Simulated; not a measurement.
```yaml
crystal:
  lattice:
    - [8.42731, -0.01209, -0.18488]
    - [-0.00046, 4.21043, -0.22354]
    - [1.24499, -0.41407, 25.05165]
  atoms:
    - { symbol: In, position: [0.37348, 0.88728, 0.19618] }
    - { symbol: In, position: [0.88517, 0.88662, 0.19584] }
    - { symbol: In, position: [0.63843, 0.37955, 0.07945] }
    - { symbol: In, position: [0.13965, 0.31408, 0.06636] }
    - { symbol: In, position: [0.36111, 0.97971, 0.43276] }
    - { symbol: In, position: [0.85854, 0.98814, 0.43562] }
    - { symbol: In, position: [0.62118, 0.43487, 0.31371] }
    - { symbol: In, position: [0.11789, 0.43602, 0.31647] }
    - { symbol: In, position: [0.59214, 0.55271, 0.55653] }
    - { symbol: In, position: [0.10728, 0.54594, 0.55619] }
    - { symbol: P, position: [0.37373, 0.36217, 0.13600] }
    - { symbol: P, position: [0.89413, 0.36168, 0.13585] }
    - { symbol: P, position: [0.45851, 0.82963, 0.02325] }
    - { symbol: P, position: [0.82790, 0.83002, 0.02318] }
    - { symbol: P, position: [0.36678, 0.45624, 0.37358] }
    - { symbol: P, position: [0.86249, 0.46309, 0.37563] }
    - { symbol: P, position: [0.12349, 0.91157, 0.25753] }
    - { symbol: P, position: [0.62530, 0.91003, 0.25357] }
    - { symbol: P, position: [0.34410, 0.99097, 0.61202] }
    - { symbol: P, position: [0.84481, 0.15147, 0.60522] }
    - { symbol: P, position: [0.10922, 0.01690, 0.49380] }
    - { symbol: P, position: [0.60045, 0.02231, 0.49437] }
    - { symbol: Ru, position: [0.67886, 0.50397, 0.65798] }
    - { symbol: Ru, position: [0.00155, 0.50542, 0.65785] }
    - { symbol: Ru, position: [0.34032, 0.50508, 0.65445] }
    - { symbol: Ru, position: [0.50431, 0.02088, 0.68878] }
    - { symbol: Ru, position: [0.83776, 0.01261, 0.69261] }
    - { symbol: Ru, position: [0.17133, 0.02137, 0.68879] }
    - { symbol: Ru, position: [0.49982, 0.54458, 0.75007] }
    - { symbol: Ru, position: [0.83292, 0.54241, 0.75350] }
    - { symbol: Ru, position: [0.16569, 0.54426, 0.74989] }
    - { symbol: Ru, position: [0.33068, 0.05535, 0.78114] }
    - { symbol: Ru, position: [0.66263, 0.05691, 0.78276] }
    - { symbol: Ru, position: [0.99776, 0.05810, 0.78303] }
    - { symbol: Ru, position: [0.32328, 0.58359, 0.84541] }
    - { symbol: Ru, position: [0.65631, 0.58268, 0.84548] }
    - { symbol: Ru, position: [0.99484, 0.58300, 0.84632] }
    - { symbol: Ru, position: [0.15689, 0.09767, 0.87597] }
    - { symbol: Ru, position: [0.48729, 0.09431, 0.87609] }
    - { symbol: Ru, position: [0.82264, 0.09398, 0.87579] }
    - { symbol: Ru, position: [0.15118, 0.62918, 0.93771] }
    - { symbol: Ru, position: [0.48293, 0.61807, 0.93676] }
    - { symbol: Ru, position: [0.81755, 0.61826, 0.93677] }
    - { symbol: Ru, position: [0.98699, 0.13643, 0.97067] }
    - { symbol: Ru, position: [0.30978, 0.13843, 0.97053] }
    - { symbol: Ru, position: [0.64721, 0.12603, 0.97433] }
```

The first 22 atoms are the substrate (InP-zb), the rest the film (Ru).

Level of theory: PBE (plane waves to 420 eV, PAW). No spin–orbit coupling; the runs are not spin-polarised; PBE gaps are too small against experiment. Its k-point mesh 3×6×1, Fermi–Dirac width 0.05 eV.

### Question
Describe the bonding at the interfaces and give the barriers.

### Answer
A periodic stack without vacuum, hcp Ru (1 0 0) on zinc-blende InP (0 0 1) (film strained to the substrate, started from cuts of the bulks and a machine-learned relaxation): substrate slab In10P12, film Ru24, surface cells [[-2, 0], [-1, -1]] and [[3, 0], [0, 1]], film strained by -1.8 and +3.2 %, outermost planes P/P and Ru/Ru as cut, which need not be the usual terminations and can put a slab off its formula.
- interface area: 35.5 Å²
- period: 25.02 Å
- gaps between the outermost planes at the two interfaces: 1.06 and 1.22 Å
- P–Ru contacts across the interfaces within 1.22 times the sum of covalent radii: 13, mean 2.34 Å
- In–Ru contacts across the interfaces within 1.22 times the sum of covalent radii: 7, mean 2.89 Å
- hole barrier (PBE): 0.36 eV
- electron barrier (PBE): 0.08 eV
